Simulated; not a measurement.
Cell and atoms of amorphous Si29O58H2 on silicon (001): Atoms 1 to 72 are the crystal's; the lateral cell is the crystal's, and c was relaxed.

```xyz
161
Lattice="10.9400 0.0000 0.0000 0.0000 10.9400 0.0000 0.0000 0.0000 24.2023" Properties=species:S:1:pos:R:3 pbc="T T T"
Si     0.4810     4.1350     1.4173
Si     3.1681     1.3568     0.2283
Si     1.4344     9.7986     0.6749
Si     3.5421     6.4819     0.1455
Si     7.2484     3.3389    24.0940
Si     9.9722     1.6881     0.6069
Si     6.9147     9.7281     0.4241
Si    10.6281     8.2899    24.1686
Si     0.0984     0.1354     2.0483
Si     2.4150     2.8320     1.9178
Si    10.5620     6.3015     1.3650
Si     2.8196     8.1854     1.6914
Si     5.5169    10.8804     1.8681
Si     8.2726     2.6564     1.8874
Si     5.0939     5.0445     1.2871
Si     8.6232     8.3907     1.4443
Si     1.4647     1.3641     3.4450
Si     4.0733     3.9754     3.1078
Si     1.3379     6.8733     2.9684
Si     4.2164     9.4334     3.1438
Si     6.8731     1.3093     3.1837
Si     9.7912     3.9215     3.1532
Si     7.2118     6.9653     2.8374
Si     9.6245     9.6194     3.1930
Si     0.0302     2.6530     4.7432
Si     2.9289    10.8467     4.5629
Si     0.1472     8.2423     4.4606
Si     2.7157     5.4601     4.3797
Si     5.5272     2.7021     4.4928
Si     8.2204    10.9050     4.5681
Si     5.6732     8.1051     4.4078
Si     8.4570     5.4815     4.2820
Si     1.4409     4.1145     5.9229
Si     4.2081     1.3399     5.9356
Si     1.5143     9.5379     5.8794
Si     4.1981     6.7791     5.7397
Si     6.9972     4.1131     5.6658
Si     9.5959     1.2507     5.9827
Si     6.8826     9.5127     5.9064
Si     9.7687     6.7896     5.7619
Si     0.1351    10.8696     7.2410
Si     2.8335     2.7404     7.2729
Si     0.1296     5.5092     7.3154
Si     2.8626     8.1363     7.2133
Si     5.5124    10.8855     7.3371
Si     8.2089     2.7085     7.1838
Si     5.5890     5.3722     7.0448
Si     8.3812     8.1101     7.0908
Si     1.4072     1.3554     8.6201
Si     4.2582     4.1303     8.5492
Si     1.6147     6.7880     8.7117
Si     4.1073     9.5082     8.6964
Si     6.8675     1.3906     8.6584
Si     9.5621     4.0897     8.5218
Si     6.9738     6.7367     8.3513
Si     9.8246     9.3454     8.4892
Si    10.8620     2.7051     9.9169
Si     2.6289    10.8905    10.0890
Si     0.1390     8.0758    10.0924
Si     2.9182     5.3757    10.1882
Si     5.4495     2.7282    10.0701
Si     8.2506    10.6076     9.6206
Si     5.6187     7.9942     9.7552
Si     8.1620     5.3740     9.8906
Si     1.2565     3.9371    11.4085
Si     4.0754     1.2656    11.3877
Si     1.1490     9.6732    11.6042
Si     4.8417     6.3404    11.2470
Si     6.4391     4.5063    11.3116
Si     9.3562     1.1992    10.8458
Si     7.2665     9.0464    11.0501
Si     9.4526     6.8001    11.2232
Si     8.4950     4.7859    21.6234
Si    10.2510     7.4824    18.3140
Si     2.1722     2.3853    13.7424
Si     7.5606     6.6304    14.9063
Si     3.7683     6.4997    19.9394
Si     4.2067     2.8873    21.7688
Si     7.9896     1.1985    13.6361
Si    10.5835     7.1379    21.4381
Si     2.0452     2.1917    19.3941
Si    10.8835     0.2291    14.1137
Si     0.1184     2.9526    21.2315
Si     3.8742     9.0269    19.9858
Si     5.4756    10.0445    18.5730
Si     7.2277     7.7100    17.7973
Si     6.1297     6.2278    20.3913
Si    10.0979     1.9472    18.0088
Si     2.1891     8.0241    14.1187
Si    10.3492     6.3369    14.1377
Si     2.6769     4.1361    17.9911
Si     7.9574     0.6615    19.8379
Si     6.0253     9.9624    12.7484
Si     6.6138     3.9695    13.6915
Si    10.7427     4.7613    16.7729
Si     1.4387     5.7434    22.1736
Si     5.2602     8.1442    22.4587
Si     2.7654    10.8919    18.5930
Si     7.8265     1.3032    22.9184
Si     5.0303     7.7387    13.2130
Si     1.0212     9.4414    16.4153
O      4.2704    10.9200    17.8212
O     10.4969     5.0778    15.1933
O      9.0782     7.2339    14.6898
O     10.9258    10.0467    15.3058
O      5.1266     0.1437    11.9830
O      1.2187     1.2027    14.3667
O      3.0327     5.5862    18.7874
O      7.5597     5.0459    14.5269
O      6.3609     9.0798    17.5710
O      1.4329     4.5557    16.9657
O      8.6203     1.7537    18.7697
O      0.8568     7.0843    14.1603
O      7.2227     6.7975    16.4789
O      2.7295     3.6608    10.6948
O      2.2457     8.8006    15.5606
O     10.8114     7.5560    19.8668
O      7.1096     4.9557    20.7404
O      6.2836     6.0856     1.7602
O      1.6380    10.5223    17.4568
O      6.3778     7.4488    21.4697
O      9.4535     1.2242    23.2861
O      4.6117     0.8735     0.8284
O      8.7399     8.0933    18.2850
O      1.4400     5.5609    11.2629
O      8.3895     7.9956    11.7033
O      8.4148     1.6351    12.0996
O     10.8848     3.0356     0.2216
O      2.1977     5.7519    23.6037
O      9.5711     3.6948    21.0143
O      3.2686     2.3576    20.5109
O      9.2402     6.2368    21.5846
O      6.3880     7.3749    14.0874
O      2.9371     3.1887    14.9317
O      9.9462     3.4124    17.2319
O      4.2699     6.9437    22.9258
O     10.2474     5.9385    17.7939
O      4.3484     9.2167    21.5955
O      3.4723     2.1470    23.0309
O      0.0225    10.6080    12.5289
O      7.6694     1.3995    21.2823
O      1.1238     4.2304    21.6917
O      6.5197     6.7625    18.9095
O      1.1378     3.3767    12.9387
O      2.2733     0.0272    23.9894
O      9.4381     0.9504    14.3533
O      3.6535     7.3159    14.0659
O      7.2496    10.8062    23.4127
O      8.1047     4.4255    23.1573
O      3.3143     1.7894    12.7639
O      2.0853     9.0087    12.8095
O     10.4799     8.3963    22.4586
O      9.9442     5.9632    12.5975
O      0.2705     8.3287    17.3309
O      5.9210     8.6865    23.8030
O      6.4871     0.1876    19.2664
O      5.7426     3.9893     0.1628
O      7.0421    10.8111    13.7913
O      7.2108     2.5049    14.1987
H      2.7216     6.2046    21.1701
H      2.3680     3.8074    15.4260
```

These are PBE, scalar-relativistic without spin-orbit coupling (plane waves to 420 eV, PAW) values and carry that method's errors.

The film was packed at random, melted and quenched on the CHGNet potential while the crystal's atoms were held, annealed with the faces free, and all was then relaxed with DFT. O atoms were pushed apart under 1.9 Å during the dynamics, to hinder bonds among them. The hot cell started wider than the set density and was brought back towards it in steps. It is the lowest in DFT energy of 4 quenches. It is a model cell: composition and starting density were chosen by hand. No dispersion term was used.

Neighbours within Si-Si 2.60 Å, Si-O 1.96 Å, Si-H 1.70 Å, O-O 1.58 Å, O-H 1.16 Å, H-H 0.90 Å count as bonded. Two cations that share two anions don't count as bonded, nor two that share one unless they lie closer than Si-Si 2.38 Å.

### Question
Which bonds join crystal and film, and how many per nm² of interface (two interfaces a cell)?

### Answer
Si-O: 31 (13.0 per nm²), Si-Si: 4 (1.7 per nm²).

### Question
Give the coordination and bond lengths of the film's atoms.

### Answer

| Quantity | Value |
|---|---|
| Mean coordination of Si by anions | 2.90 (3 with 1, 9 with 2, 5 with 3, 12 with 4); 20 close contacts or bonds to cations besides |
| Mean coordination of O | 2.00 (58 with 2) |
| Mean coordination of H | 1.50 (1 with 1, 1 with 2) |
| Mean Si-O bond | 1.642 Å (spread 0.021 Å) |
| Mean Si-Si bond | 2.452 Å (spread 0.071 Å) |
| Mean Si-H bond | 1.668 Å (spread 0.025 Å) |
| Bond angle at Si | mean 109.1°, spread 8.6° |
| Bond angle at O | mean 141.1°, spread 16.1° |

### Question
How many Si atoms have 0, 1, 2, 3 and 4 or more oxygen neighbours?

### Answer
0: 54, 1: 10, 2: 18, 3: 7, 4: 12.
